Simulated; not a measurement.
Base system: Si$_{3}$N$_{4}$ (space group I-43d, No. 220; a = 6.455 Å), a hypothetical cubic polymorph with four-coordinate Si, not the known α, β or γ (spinel) phase. Axes: x, y, z lie along the cube axes.

The values are results of PBEsol, without spin-orbit coupling, not measurements.

Strains are applied to the cell, with its other strains held at zero, and any free atomic positions relax.

One change was made to it. Results:

The smallest direct gap drops by 0.09 eV, from 4.14 eV to 4.05 eV; the energy increases by 4.9 meV/atom.

**Question.** Which of these changes matches the shifts?
A) uniaxial strain ε_yy = +2.11 %
B) tensor shear ε_yz = +3.16 %
C) isotropic strain +1.40 %

**Answer.** A, uniaxial strain ε_yy = +2.11 %. For comparison, the energy relative to the base in the other runs: isotropic strain +1.40 % gives +13 meV/atom; tensor shear ε_yz = +3.16 % gives +25 meV/atom.

No phonon test of stability was made.
